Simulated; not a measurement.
Here is the system:

```
CELL_PARAMETERS angstrom
      5.48182     0.00000     0.00000
      2.74091     4.74739     0.00000
      2.74091    -1.58246     4.78773
ATOMIC_POSITIONS crystal
  Mg 0.48798 0.75601 0.26803
  Mg 0.01202 0.49399 0.48197
  Al 0.75000 0.12500 0.87500
  Al 0.25000 0.12500 0.87500
  Al 0.25000 0.62500 0.87500
  Al 0.75000 0.12500 0.37500
  O  0.27996 0.36002 0.08006
  O  0.22616 0.88692 0.11284
  O  0.72592 0.36308 0.63716
  O  0.77408 0.33900 0.11284
  O  0.27384 0.36308 0.63716
  O  0.22004 0.88998 0.66994
  O  0.72592 0.91100 0.63716
  O  0.77408 0.88692 0.11284
```

No spin polarisation.

All numbers come from PBEsol (PAW, no spin-orbit coupling). Γ-centred 6×6×6 mesh, Fermi–Dirac width 0.05 eV.

Q: Predict the in-plane stress and space group.

A: The mean in-plane stress (compression positive) comes out as +21.4 GPa and the space group is R-3m (No. 166).

The cells carry an imposed strain or load. Stability against distortions was not tested. The cell was made from MgAl₂O₄ in the spinel structure (space group Fd-3m, No. 227) by this change: biaxial strain −4.36 %, plane normal [111], relaxed out of plane.
